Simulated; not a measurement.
**Several settings converged on a (100) slab of N2 (cut from a parent of space group no. 136; 8 atoms in the cell)**

```yaml
crystal:
  lattice:
    - [4.10448, 0.00000, 0.00000]
    - [0.00000, 5.37264, 0.00000]
    - [0.00000, 0.00000, 20.94249]
  atoms:
    - { symbol: N, position: [0.90428, 0.00000, 0.43224] }
    - { symbol: N, position: [0.09572, 0.00000, 0.46976] }
    - { symbol: N, position: [0.40428, 0.50000, 0.37177] }
    - { symbol: N, position: [0.59572, 0.50000, 0.33425] }
    - { symbol: N, position: [0.90428, 0.00000, 0.62823] }
    - { symbol: N, position: [0.09572, 0.00000, 0.66575] }
    - { symbol: N, position: [0.40428, 0.50000, 0.56775] }
    - { symbol: N, position: [0.59572, 0.50000, 0.53024] }
```

Base method: PBEsol, default PAW files made with PBE (plane waves).

Base settings: basis.ecutwfc = 30.9 Ry; kpoints.mp_grid.grid = 6 4 1; hamiltonian.xc = pbesol; hamiltonian.pseudopotentials = {kind: paw} (the program's default PAW files); scf.occupations.method = fermi_dirac; scf.occupations.width = 0.0037 Ry.

The count of work is k-points × plane waves × bands × iterations; it is no time. Core times come from one kind of shared machine, to one figure; runs under 30 s give none.

**The vacuum**

The mesh stays at the base's, so the ladder's end is converged at best in this setting alone.

Only quantities that move along the ladder and can be compared are tabulated.

```csv
vacuum between outermost atoms (Å),free energy less the last step's (meV/atom),gap on the mesh (eV),count of work / last
3.0,-0.80,7.082,0.27
4.0,-0.27,7.103,0.30
5.0,-0.03,7.108,0.36
6.0,-0.04,7.108,0.35
7.0,0.01,7.108,0.38
8.0,0.04,7.108,0.40
10.0,-0.02,7.107,0.46
12.0,-0.02,7.107,0.51
14.0,0.01,7.107,0.57
17.0,-0.01,7.107,0.65
20.0,-0.01,7.107,0.73
25.0,-0.04,7.107,0.86
30.0,0.00,7.107,1.0
```

Smallest vacuum between outermost atoms (Å) that holds the gap on the mesh within 0.02 eV of the last step, with all finer ones: 4.0, at 0.30 of the last step's count of work; the step before is off by 0.026 eV.

Smallest vacuum between outermost atoms (Å) that holds the free energy within 0.5 meV/atom of the last step, with all finer ones: 4.0, at 0.30 of the last step's count of work; the step before is off by 0.80 meV/atom.

**The plane-wave cutoff**

The mesh stays at the base's, so the ladder's end is converged at best in this setting alone.

Only quantities that move along the ladder and can be compared are tabulated.

| basis.ecutwfc | free energy less the last step's (meV/atom) | largest difference of a force vector from the last step's (eV/Å) | gap on the mesh (eV) | count of work / last |
|---|---|---|---|---|
| 15.4 Ry | 2502.72 | 2.099 | 7.208 | 0.12 |
| 18.4 Ry | 1006.64 | 1.031 | 7.183 | 0.16 |
| 21.7 Ry | 323.89 | 0.238 | 7.103 | 0.21 |
| 26.1 Ry | 55.97 | 0.002 | 7.108 | 0.28 |
| 30.9 Ry | 6.70 | 0.034 | 7.107 | 0.35 |
| 37.1 Ry | 1.59 | 0.029 | 7.106 | 0.47 |
| 46.3 Ry | 0.56 | 0.008 | 7.106 | 0.65 |
| 61.7 Ry | 0.00 | 0.000 | 7.107 | 1.0 |

Coarsest basis.ecutwfc that holds the free energy within 5 meV/atom of the last step, with all finer ones: 37.1 Ry; the step before is off by 6.7 meV/atom.

Coarsest basis.ecutwfc that holds the forces within 0.02 eV/Å of the last step, with all finer ones: 46.3 Ry; the step before is off by 0.029 eV/Å.

Coarsest basis.ecutwfc that holds the gap on the mesh within 0.02 eV of the last step, with all finer ones: 21.7 Ry, at 0.21 of the last step's count of work; the step before is off by 0.076 eV.

**The depth of the relaxed slab**

On a (100) slab of N2 (cut from a parent of space group no. 136; 4 atoms in the cell), and deeper slabs.

In this ladder: relax = atoms; relax.f_tol = 0.02 eV/Å.

The mesh stays at the base's, so the ladder's end is converged at best in this setting alone.

Only quantities that move along the ladder and can be compared are tabulated.

```csv
atoms,gap on the mesh (eV),relaxation steps,core time / last (rough)
4,7.674,5,–
12,7.518,19,0.4
16,7.500,20,0.6
20,7.496,18,1
```

Smallest size that holds the gap on the mesh within 0.02 eV of the last step, with all finer ones: 16; the step before is off by 0.023 eV.

On the base run: the starting cell comes from a database of computed structures (which also holds hypothetical and non-ambient phases and stackings), without a prior relaxation at this level. The slab is cut from that crystal, and its faces are unrelaxed. Its lattice was rescaled by up to half a per cent. Spin polarisation is off, though cut faces can carry moments; a gap of a slab can lie between surface states. In the base run, forces exceed 1 eV/Å.

Left out of this page: 1 run of the series outside the window shown, repeating another row's setting, or not comparable.

Keys are those of the program.
